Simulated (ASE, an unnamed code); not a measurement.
One thermal frame of Na2S (antifluorite type), cell Na64S32, begun in the crystal structure [in the CHGNet run: it stayed crystalline; mean temperature 305 K (target 300 K); density 1.77 g/cm³, volume +5 % from the start crystal's], 300 K, computed in the unnamed code (plane waves, PAW) at several levels on the same positions and k-sampling (Γ only); no spin polarisation or spin-orbit coupling.

The frame comes from MD with CHGNet (ASE). The base level is PBE (cutoff 420 eV), whose static pressure on this k-sampling is -0.3 GPa. On the run's last frame a denser k-mesh moved the forces by 0.001 eV/Å rms, the static pressure by 0.00 GPa and the free energy by -2 meV/atom, which is about how far such values are converged. CHGNet's forces on these frames are only 0.71 times the DFT ones, so the atoms are displaced more than DFT's own dynamics would at this temperature. That check is the base level's. Differences between levels on one k-sampling err less than the absolute values. Cutoffs of the other levels: 500 eV for r2SCAN, the files' default (420 eV for most) otherwise. Volume per atom 24.42 Å³.

```csv
level,static pressure less the base's (GPa),rms force change from the base (eV/Å),gap at the supercell's Γ (eV),cost
PBE,0,0,1.97,(base)
r2SCAN,-0.7,0.02,2.48,roughly 3.0 core-minutes
PBEsol,-0.8,0.01,1.88,about 60 core-seconds (a rough figure)
LDA,-2.2,0.03,1.76,roughly 60 core-seconds
```

The unnamed code is a first-principles code.
